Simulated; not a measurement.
Unnamed-code run on a (110) slab of SiRu (cut from a parent of space group no. 221; 10 atoms in the cell): self-consistent single point.

Computed with LDA (PW92), default PAW files made with PBE (plane waves; the unnamed code).

```xyz
10
Lattice="2.9015 0.0000 0.0000 0.0000 4.1034 0.0000 0.0000 0.0000 22.2068" Properties=species:S:1:pos:R:3 pbc="T T T"
Si     1.4508     1.0258     7.0000
Ru     0.0000     3.0775     7.0000
Si     1.4508     3.0775     9.0517
Ru     0.0000     1.0258     9.0517
Si     1.4508     1.0258    11.1034
Ru     0.0000     3.0775    11.1034
Si     1.4508     3.0775    13.1551
Ru     0.0000     1.0258    13.1551
Si     1.4508     1.0258    15.2068
Ru     0.0000     3.0775    15.2068
```

Reference input (self-consistent single point, DFT, LDA (PW92), plane waves, default PAW files made with PBE): basis.ecutwfc = 420 eV; kpoints.mp_grid.grid = 7 5 1; hamiltonian.xc = lda; hamiltonian.pseudopotentials = {kind: paw} (the program's default PAW files); scf.occupations.method = fermi_dirac; scf.occupations.width = 0.1 eV. This run's input differs from it in these lines:

Unnamed-code input:
```diff
@@ -20,3 +20,3 @@
   mp_grid:
-    grid: [7, 5, 1]
+    grid: [25, 18, 1]
 hamiltonian:
```

Output, abridged:

```
SCF iter   1: F=—  HF=-31838.606738 eV  |F-HF|=—  |Δ(HF+E_count)|=         —  Δρ=7.28e-3  dr2=4.08e-1  ethr=1.77e-3  ⟨swp⟩=11.2  Hψ=43679  notcnv=0  defer=2
all-band conjugate gradients solve this SCF's bands
preconditioner: auto → LDOS
SCF iter   2: F=—  HF=-31838.615539 eV  |F-HF|=—  |Δ(HF+E_count)|=   8.80e-3  Δρ=7.17e-3  dr2=3.03e-1  ethr=4.08e-4  ⟨swp⟩=2.8  Hψ=13653  notcnv=0  defer=5
   [... lines left out ...]
SCF iter   5: F=—  HF=-31838.570481 eV  |F-HF|=—  |Δ(HF+E_count)|=   4.33e-6  Δρ=9.37e-5  dr2=3.74e-5  ethr=2.13e-7  ⟨swp⟩=2.7  Hψ=14924  notcnv=0  defer=4
SCF iter   6: F=—  HF=-31838.570527 eV  |F-HF|=—  |Δ(HF+E_count)|=   4.65e-5  Δρ=2.82e-5  dr2=4.58e-6  ethr=3.74e-8  ⟨swp⟩=2.4  Hψ=12133  notcnv=0  defer=3
SCF iter   7: F=—  HF=-31838.570527 eV  |F-HF|=—  |Δ(HF+E_count)|=   2.26e-7  Δρ=1.46e-5  dr2=9.43e-7  ethr=4.58e-9  ⟨swp⟩=2.8  Hψ=14335  notcnv=0  defer=3
SCF iter   8: F=-31838.570527 eV  HF=-31838.570527 eV  |F-HF|=7.34e-9  |Δ(HF+E_count)|=   3.62e-8  Δρ=4.15e-6  dr2=8.93e-8  ethr=1.00e-10  ⟨swp⟩=9.2  Hψ=43310  notcnv=0
SCF 1 converged in 8 iterations: F = -31838.570527 eV  dr2 = 8.93e-8
Free energy (F): -31838.570527 eV
Internal energy: -31838.454662 eV  (E = F + TS)
E sigma→0 (E₀):  -31838.512595 eV
Entropy (-TS):   -0.115865 eV (-11.586 meV/atom)
Fermi energy:    6.233832 eV
--- Forces (eV/Å), atoms counted from 1 ---
  atom   1  Si     0.00000000     0.00000000    -0.58409590
  atom   2  Ru     0.00000000     0.00000000     1.39127192
  atom   3  Si     0.00000000     0.00000000    -1.05795068
  atom   4  Ru     0.00000000     0.00000000     0.48945988
  atom   5  Si    -0.00000000     0.00000000     0.00000000
  atom   6  Ru     0.00000000     0.00000000     0.00000000
  atom   7  Si     0.00000000     0.00000000     1.05795068
  atom   8  Ru     0.00000000     0.00000000    -0.48945988
  atom   9  Si     0.00000000     0.00000000     0.58409590
  atom  10  Ru     0.00000000     0.00000000    -1.39127192
--- Stress (GPa, compression-positive) ---
       -5.407416       0.000000       0.000000
        0.000000      -6.831209       0.000000
        0.000000       0.000000      -2.598239
  P = ⅓ Tr σ = -4.9456 GPa (-49.456 kbar)
  The stress holds the Pulay correction. Without it, at fixed plane waves, as pw.x and ABINIT print it: P = -4.9660 GPa
```

The run converged in 8 iterations. Against the reference run the free energy falls by 1.2 meV/atom and the largest force goes from 1.349 to 1.391 eV/Å.

The starting cell comes from a database of computed structures (which also holds hypothetical and non-ambient phases and stackings), without a prior relaxation at this level. The slab is cut from that crystal, and its faces are unrelaxed. Its lattice was rescaled by up to half a per cent. Spin polarisation is off. Forces in this geometry exceed 1 eV/Å.

Cost on one core of a shared machine: roughly 2 min.
